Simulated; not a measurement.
Si (diamond structure), cut as sphere centred on an atom, 147 atoms under the ending, 1.79 nm across, dimers on {100} faces, F-ended

Computed with PBE (plane waves to 420 eV, PAW).

k-points: zone centre alone; occupations: Fermi-Dirac, 0.020 eV; spin polarisation not allowed. Spin-orbit coupling is left out.

 The relaxation kept the symmetry of its start, so a lower minimum of less symmetry isn't excluded.

Levels round the gap, from the highest filled one. The participation number counts the atoms that a level spreads over, the last column its weight on the outer atoms and the ending.

```tsv
level	E (eV)	participation number	weight
filled, level 553	-0.20	153	0.72
filled, level 554	-0.20	153	0.72
filled, level 555	-0.16	121	0.76
filled, level 556	-0.10	115	0.81
filled, level 557	-0.10	115	0.81
filled, level 558	0.00	120	0.55
filled, level 559	0.00	120	0.55
filled, level 560	0.00	120	0.55
empty, level 561	1.61	158	0.54
empty, level 562	1.88	160	0.53
empty, level 563	1.88	160	0.53
empty, level 564	1.98	157	0.64
empty, level 565	1.98	157	0.64
empty, level 566	1.98	157	0.64
empty, level 567	2.00	162	0.52
empty, level 568	2.00	162	0.52
```
